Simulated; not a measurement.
Some atoms of an NVE trajectory of Mo (bcc), cell Mo54, begun in the crystal structure, held near 4 GPa [in the run: it stayed crystalline; mean temperature 306 K (target 300 K); density 10.21 g/cm³]; time step 3.0 fs, velocity Verlet. Computed with PBE (plane waves, PAW). On the run's last frame a denser k-mesh moved the forces by 0.088 eV/Å rms, the static pressure by 0.51 GPa and the free energy by -8 meV/atom, which is about how far such values are converged.

| atom | mass (u) | x y z (Å) | v (Å/fs) | F (eV/Å) |
|---|---|---|---|---|
| Mo2 | 95.950 | 1.45041 1.64407 1.64657 | -0.001464 0.000660 0.002807 | -0.3766 -0.7562 0.2327 |
| Mo6 | 95.950 | 1.33602 1.49181 7.95046 | 0.001855 -0.000097 -0.000421 | 0.5935 0.8227 0.0735 |
| Mo7 | 95.950 | -0.15899 3.18341 0.12340 | 0.000232 -0.001381 -0.000009 | -0.1261 -0.4410 -0.7924 |
| Mo16 | 95.950 | 1.41138 7.81344 4.76356 | -0.003220 0.003383 0.000422 | -0.0939 0.1979 0.6325 |

Question: Give their positions one step later.

Answer: x' = x + vΔt + FΔt²/(2m), with 1 eV/(Å·u) = 0.0096485 Å/fs².
```csv
atom,x' y' z' (Å)
Mo2,1.44585 1.64571 1.65510
Mo6,1.34185 1.49189 7.94923
Mo7,-0.15835 3.17907 0.12301
Mo16,1.40168 7.82368 4.76511
```
